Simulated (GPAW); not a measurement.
## Several settings converged on Zr (P-3m1, 2 atoms in the cell)

```yaml
crystal:
  lattice:
    - [1.62308, -2.81125, 0.00000]
    - [1.62308, 2.81125, 0.00000]
    - [0.00000, 0.00000, 5.17575]
  atoms:
    - { symbol: Zr, position: [0.33333, 0.66667, 0.25966] }
    - { symbol: Zr, position: [0.66667, 0.33333, 0.75000] }
```

Base method: PBE, GPAW PAW datasets PBE (gpaw-data 1.0.1) (plane waves; GPAW).

Base settings: mode = pw; ecut = 600 eV; xc = PBE; kpts = 6 6 3; mesh shift (steps) = 0 0 0; occupations.name = methfessel-paxton; occupations.width = 0.1 eV; occupations.order = 0; nbands = -6; convergence.density = 1e-05 e/electron.

The count of work is k-points × plane waves × bands × iterations; it is no time. Core times come from one kind of shared machine, to one figure; runs under 30 s give none.

**The k-point mesh**

The second cell is the first with its lattice scaled by 0.98.

Only quantities that move along the ladder and can be compared are tabulated.

| kpts | free energy less the last step's (meV/atom) | energy of the compressed cell less the first (meV/atom) | pressure (GPa) | largest difference of a force vector from the last step's (eV/Å) | count of work / last |
|---|---|---|---|---|---|
| 2 2 1 | -378.88 | -14.87 | -4.85 | 0.150 | 0.020 |
| 3 3 2 | -50.25 | 8.11 | -2.06 | 0.061 | 0.064 |
| 4 4 3 | 32.74 | 24.65 | -0.28 | 0.056 | 0.097 |
| 6 6 3 | 28.47 | 20.09 | -0.61 | 0.030 | 0.15 |
| 6 6 4 | 3.43 | 14.46 | -1.32 | 0.045 | 0.21 |
| 8 8 5 | -0.60 | 17.71 | -1.00 | 0.009 | 0.39 |
| 12 12 7 | 0.00 | 16.89 | -1.07 | 0.000 | 1.0 |

Coarsest kpts that holds the pressure within 0.2 GPa of the last step, with all finer ones: 8 8 5, at 0.39 of the last step's count of work; the step before is off by 0.25 GPa.

Coarsest kpts that holds the free energy within 5 meV/atom of the last step, with all finer ones: 6 6 4, at 0.21 of the last step's count of work; the step before is off by 28 meV/atom.

Coarsest kpts that holds the energy of the compressed cell less the first within 2 meV/atom of the last step, with all finer ones: 8 8 5, at 0.39 of the last step's count of work; the step before is off by 2.4 meV/atom.

**The k-point mesh at a smearing width of 0.3 eV**

In this ladder: occupations.width = 0.3 eV.

Only quantities that move along the ladder and can be compared are tabulated.

```tsv
kpts	free energy less the last step's (meV/atom)	pressure (GPa)	largest difference of a force vector from the last step's (eV/Å)	count of work / last	core time / last (rough)
4 4 3	26.96	-0.26	0.001	0.053	–
6 6 4	-0.06	-1.22	0.016	0.14	–
9 9 5	-0.63	-1.07	0.003	0.32	0.3
13 13 7	0.02	-1.02	0.001	0.59	0.6
15 15 9	0.00	-1.02	0.000	1.0	1
```

Coarsest kpts that holds the forces within 0.01 eV/Å of the last step, with all finer ones: 9 9 5, at 0.32 of the last step's count of work and about 0.3 of the last step's time; the step before is off by 0.016 eV/Å.

Coarsest kpts that holds the pressure within 0.05 GPa of the last step, with all finer ones: 9 9 5, at 0.32 of the last step's count of work and about 0.3 of the last step's time; the step before is off by 0.20 GPa.

Coarsest kpts that holds the free energy within 1 meV/atom of the last step, with all finer ones: 6 6 4, at 0.14 of the last step's count of work; the step before is off by 27 meV/atom.

**The width of cold smearing**

In this ladder: kpts = 10 10 5; occupations.name = marzari-vanderbilt; occupations.order = default.

Narrow widths need finer meshes than wide ones, so the last steps can hold mesh noise.

Only quantities that move along the ladder and can be compared are tabulated; pressure and forces are left out, as mesh noise rules them at narrow widths.

```csv
occupations.width,free energy less the last step's (meV/atom)
1 eV,16.04
0.5 eV,9.28
0.3 eV,2.60
0.1 eV,0.00
```

Widest occupations.width that holds the free energy within 5 meV/atom: not settled: the last two steps still differ by 2.6 meV/atom, over half the tolerance, so the ladder does not show it.

On the base run: the starting cell has typed, rounded lattice constants, without a prior relaxation at this level. Its lattice was rescaled by up to half a per cent. One atom was moved a little off its site on purpose. Without a gap this mesh is coarse (it stands for a supercell whose shortest vector is 16 Å).

Left out of this page: 2 runs of the series outside the window shown, repeating another row's setting, or not comparable.
